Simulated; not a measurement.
BaF₂ (model structure, started from the HfO2 type, Fm-3m, No. 225, 12 atoms in the cell): properties by level of theory

```csv
level (code),cohesive energy (eV/atom),band gap (eV)
LDA,6.01,6.76
PBEsol,(withheld),6.83
r²SCAN,(withheld),7.41
r²SCAN+rVV10,5.56,7.30
```

Q: What belongs in the gaps?

A: 
- PBEsol, cohesive energy (eV/atom): 5.52
- r²SCAN, cohesive energy (eV/atom): 5.45

Computed values are for a static lattice. Levels without +SOC have no spin–orbit coupling; where heavier elements are present it shifts gaps, mostly down, and can invert bands.  Each level is taken at its own relaxed cell. Cutoffs differ between the levels. The program's density-functional and Hartree–Fock values are scalar-relativistic unless marked +SOC, with PAW data made under PBE.

The program's density-functional and Hartree–Fock values are scalar-relativistic unless marked +SOC, with PAW data made under PBE.

Unless a cell is named, each level is at its own relaxed cell (LDA 18.41, PBEsol 19.27, r²SCAN 19.81, r²SCAN+rVV10 19.51 Å³/atom).

Free atoms are spin-polarised, in the lowest state found; at levels without +SOC their spin–orbit coupling is left out.

Computed values are for the static lattice.

A model structure was made by putting elements into a prototype or built by hand; here it ended with the formula and space group of a phase in our tables.
